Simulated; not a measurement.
Cell and atoms of wurtzite BeO, Cu on a O site: The frame is taken from a snapshot of dynamics held at 750 K (mean kinetic temperature of the stretch 683 K), run with the CHGNet potential and a short-range wall. The name is that of the starting crystal, which the dynamics can distort; the cell is held at a set size, which can lie a per cent or two off the relaxed lattice, and any defect was built in by hand and is neutral. The stretch lasted under a few ps.

```yaml
crystal:
  lattice:
    - [8.14604, 0.00000, 0.00000]
    - [0.00000, 9.40624, 0.00000]
    - [0.00000, 0.00000, 8.82048]
  atoms:
    - { symbol: Be, position: [0.16226, 0.08756, 0.25122] }
    - { symbol: Be, position: [0.97139, 0.18961, 0.50855] }
    - { symbol: O, position: [0.14984, 0.09322, 0.43669] }
    - { symbol: O, position: [0.01193, 0.18059, 0.18135] }
    - { symbol: Be, position: [0.00644, 0.34316, 0.22648] }
    - { symbol: Be, position: [0.17171, 0.43201, 0.49541] }
    - { symbol: O, position: [0.99989, 0.34098, 0.42543] }
    - { symbol: O, position: [0.18016, 0.40355, 0.17207] }
    - { symbol: Be, position: [0.13442, 0.06681, 0.75793] }
    - { symbol: Be, position: [0.97929, 0.18505, 0.00449] }
    - { symbol: O, position: [0.16238, 0.06756, 0.94575] }
    - { symbol: O, position: [0.99350, 0.17759, 0.69740] }
    - { symbol: Be, position: [0.98349, 0.33411, 0.74771] }
    - { symbol: Be, position: [0.17949, 0.40490, 0.99904] }
    - { symbol: O, position: [0.98441, 0.34450, 0.93398] }
    - { symbol: O, position: [0.17583, 0.42378, 0.69205] }
    - { symbol: Be, position: [0.16633, 0.57436, 0.25447] }
    - { symbol: Be, position: [0.97834, 0.66400, 0.48335] }
    - { symbol: O, position: [0.14802, 0.58920, 0.44692] }
    - { symbol: O, position: [0.01739, 0.66924, 0.19368] }
    - { symbol: Be, position: [0.99315, 0.82103, 0.24058] }
    - { symbol: Be, position: [0.17832, 0.91986, 0.51020] }
    - { symbol: O, position: [0.98890, 0.83387, 0.43760] }
    - { symbol: O, position: [0.15299, 0.92454, 0.18273] }
    - { symbol: Be, position: [0.15662, 0.59209, 0.75409] }
    - { symbol: Be, position: [0.99017, 0.67707, 0.99617] }
    - { symbol: O, position: [0.14360, 0.59201, 0.93262] }
    - { symbol: O, position: [0.99445, 0.66055, 0.69431] }
    - { symbol: Be, position: [0.99674, 0.83482, 0.75769] }
    - { symbol: Be, position: [0.15115, 0.91149, 0.01049] }
    - { symbol: O, position: [0.99343, 0.83618, 0.95103] }
    - { symbol: O, position: [0.15994, 0.90047, 0.68832] }
    - { symbol: Be, position: [0.52142, 0.07091, 0.23955] }
    - { symbol: Be, position: [0.32014, 0.16882, 0.43601] }
    - { symbol: O, position: [0.50356, 0.09572, 0.42898] }
    - { symbol: O, position: [0.32824, 0.15282, 0.18600] }
    - { symbol: Be, position: [0.35150, 0.32847, 0.21305] }
    - { symbol: Be, position: [0.50367, 0.41338, 0.50490] }
    - { symbol: O, position: [0.33812, 0.34412, 0.43658] }
    - { symbol: O, position: [0.50701, 0.40250, 0.17371] }
    - { symbol: Be, position: [0.56097, 0.05229, 0.77681] }
    - { symbol: Be, position: [0.32607, 0.16586, 0.99665] }
    - { symbol: O, position: [0.50244, 0.07063, 0.93861] }
    - { symbol: Cu, position: [0.36086, 0.14045, 0.67917] }
    - { symbol: Be, position: [0.33184, 0.36403, 0.75842] }
    - { symbol: Be, position: [0.50814, 0.42953, 0.99540] }
    - { symbol: O, position: [0.32308, 0.32244, 0.92242] }
    - { symbol: O, position: [0.50160, 0.42522, 0.68681] }
    - { symbol: Be, position: [0.50493, 0.58002, 0.26198] }
    - { symbol: Be, position: [0.31857, 0.67056, 0.50160] }
    - { symbol: O, position: [0.49054, 0.59175, 0.43491] }
    - { symbol: O, position: [0.33324, 0.66394, 0.18731] }
    - { symbol: Be, position: [0.32728, 0.83744, 0.25424] }
    - { symbol: Be, position: [0.50309, 0.91206, 0.50021] }
    - { symbol: O, position: [0.32695, 0.83766, 0.43291] }
    - { symbol: O, position: [0.49590, 0.89939, 0.20237] }
    - { symbol: Be, position: [0.49061, 0.59652, 0.74347] }
    - { symbol: Be, position: [0.32427, 0.68103, 0.99433] }
    - { symbol: O, position: [0.48041, 0.59375, 0.94437] }
    - { symbol: O, position: [0.32728, 0.68112, 0.68612] }
    - { symbol: Be, position: [0.33534, 0.83972, 0.75953] }
    - { symbol: Be, position: [0.50460, 0.89226, 0.99693] }
    - { symbol: O, position: [0.32992, 0.84558, 0.94697] }
    - { symbol: O, position: [0.52968, 0.91950, 0.68671] }
    - { symbol: Be, position: [0.81877, 0.07287, 0.26805] }
    - { symbol: Be, position: [0.65785, 0.18152, 0.49394] }
    - { symbol: O, position: [0.81976, 0.09342, 0.45967] }
    - { symbol: O, position: [0.68041, 0.17771, 0.19874] }
    - { symbol: Be, position: [0.67909, 0.33968, 0.24548] }
    - { symbol: Be, position: [0.83788, 0.41852, 0.49607] }
    - { symbol: O, position: [0.65773, 0.35151, 0.43174] }
    - { symbol: O, position: [0.83311, 0.41620, 0.18883] }
    - { symbol: Be, position: [0.82576, 0.08094, 0.74732] }
    - { symbol: Be, position: [0.65986, 0.17258, 0.00399] }
    - { symbol: O, position: [0.84130, 0.09203, 0.95951] }
    - { symbol: O, position: [0.67057, 0.18209, 0.69418] }
    - { symbol: Be, position: [0.65211, 0.33892, 0.73847] }
    - { symbol: Be, position: [0.83514, 0.41998, 0.99900] }
    - { symbol: O, position: [0.66449, 0.33656, 0.93617] }
    - { symbol: O, position: [0.82815, 0.40575, 0.68065] }
    - { symbol: Be, position: [0.84567, 0.59022, 0.26158] }
    - { symbol: Be, position: [0.67450, 0.67968, 0.49774] }
    - { symbol: O, position: [0.82783, 0.58148, 0.43507] }
    - { symbol: O, position: [0.68268, 0.65172, 0.20677] }
    - { symbol: Be, position: [0.66052, 0.80728, 0.25604] }
    - { symbol: Be, position: [0.83364, 0.91679, 0.48224] }
    - { symbol: O, position: [0.66361, 0.83616, 0.44018] }
    - { symbol: O, position: [0.82122, 0.90354, 0.18946] }
    - { symbol: Be, position: [0.84870, 0.57981, 0.74535] }
    - { symbol: Be, position: [0.68094, 0.66842, 0.00139] }
    - { symbol: O, position: [0.83474, 0.58985, 0.94522] }
    - { symbol: O, position: [0.65028, 0.66569, 0.68070] }
    - { symbol: Be, position: [0.67550, 0.82166, 0.75688] }
    - { symbol: Be, position: [0.84834, 0.92690, 0.01418] }
    - { symbol: O, position: [0.68661, 0.81801, 0.95095] }
    - { symbol: O, position: [0.84107, 0.92025, 0.68402] }
```

All values below come from PBE, scalar-relativistic without spin-orbit coupling (plane waves to 420 eV, PAW). Sampling: a 2×2×2 Γ-centred mesh; Fermi-Dirac width 0.01 eV; collinear spin, started from moments on atoms next to the defect (it ended at a net 1.0 μB; no other start was tried, so the spin state can be metastable).

Task: What static pressure (without the ions' kinetic part) does the frame have on this sampling and cutoff?

Result: 8.34 GPa

Task: Predict the force on each atom.

Result: 
```csv
atom,Fx,Fy,Fz
Be1,-1.53,-0.45,-0.80
Be2,2.52,-1.16,-0.32
O3,-0.34,-1.14,-0.93
O4,-1.29,-0.90,0.92
Be5,-0.33,-1.54,1.68
Be6,0.05,-2.36,0.95
O7,-0.27,0.66,1.12
O8,-0.33,2.09,1.40
Be9,1.18,0.83,0.38
Be10,2.37,-0.55,0.31
O11,-0.68,2.09,-1.38
O12,-0.48,-1.76,-0.77
Be13,1.69,0.28,0.85
Be14,-2.07,1.52,-1.74
O15,1.99,-0.89,0.12
O16,-2.21,1.19,-1.09
Be17,1.41,0.87,-0.81
Be18,2.04,1.69,1.91
O19,1.40,-0.04,-1.55
O20,-1.91,-2.05,-0.59
Be21,0.85,2.77,1.54
Be22,-1.23,0.95,-0.80
O23,0.75,-0.72,-0.95
O24,0.38,-1.56,2.43
Be25,0.73,-0.74,-0.39
Be26,0.95,-1.46,0.70
O27,2.58,-0.21,0.94
O28,-0.27,1.66,-1.33
Be29,-0.46,-0.53,-0.86
Be30,1.50,1.61,-0.66
O31,0.29,-0.13,-1.61
O32,-0.21,0.83,1.11
Be33,-1.44,0.60,0.69
Be34,0.72,1.01,1.65
O35,-0.09,-1.48,-0.69
O36,2.22,1.44,0.01
Be37,-1.59,-0.89,2.24
Be38,-1.62,1.35,-0.71
O39,-0.82,-0.32,-1.21
O40,0.74,2.09,0.31
Be41,0.77,1.83,-0.42
Be42,-0.30,-2.26,-1.13
O43,0.58,0.68,3.47
Cu44,-0.75,0.57,-0.57
Be45,0.58,-1.82,-1.81
Be46,-0.12,-0.66,-0.28
O47,1.02,1.07,3.24
O48,-0.83,1.15,0.38
Be49,-0.84,-0.03,-1.38
Be50,0.82,0.37,-0.41
O51,0.21,-0.19,1.28
O52,-0.24,-0.11,0.55
Be53,-0.85,-0.81,-0.77
Be54,-0.78,1.35,0.21
O55,0.28,-0.22,1.26
O56,1.56,0.99,-1.76
Be57,-0.15,-0.71,0.30
Be58,-0.80,-1.34,1.25
O59,1.98,-0.74,-1.30
O60,0.20,-0.95,0.66
Be61,-0.33,0.59,-0.84
Be62,0.62,2.01,1.18
O63,0.00,-1.96,-1.23
O64,-2.30,-2.24,-0.30
Be65,1.25,1.11,-0.92
Be66,-0.57,-0.10,0.91
O67,0.49,-0.84,-2.68
O68,-1.07,-2.50,-1.04
Be69,-1.20,-0.22,0.67
Be70,-0.68,-0.19,-0.36
O71,1.99,-1.57,0.35
O72,1.63,1.57,-0.87
Be73,0.00,0.74,0.46
Be74,0.82,-0.38,-0.29
O75,-2.52,-1.44,-1.54
O76,0.04,-1.73,-1.20
Be77,1.20,-0.29,1.65
Be78,-1.22,0.62,0.28
O79,-0.33,0.65,0.00
O80,0.13,2.70,-0.14
Be81,0.14,-1.66,-1.74
Be82,-1.83,-1.68,0.57
O83,-0.27,0.42,1.31
O84,-1.93,0.55,-1.97
Be85,-0.14,2.25,-0.25
Be86,-0.15,0.73,2.33
O87,0.70,-0.19,-0.70
O88,0.43,1.25,1.79
Be89,-2.46,-1.03,0.83
Be90,-1.23,-1.63,1.08
O91,-0.58,-1.44,-1.17
O92,2.63,0.42,0.76
Be93,0.61,1.17,-0.47
Be94,-1.62,0.21,-0.71
O95,-1.93,2.49,-1.25
O96,0.14,-1.21,0.66
```
(forces in eV/Å)
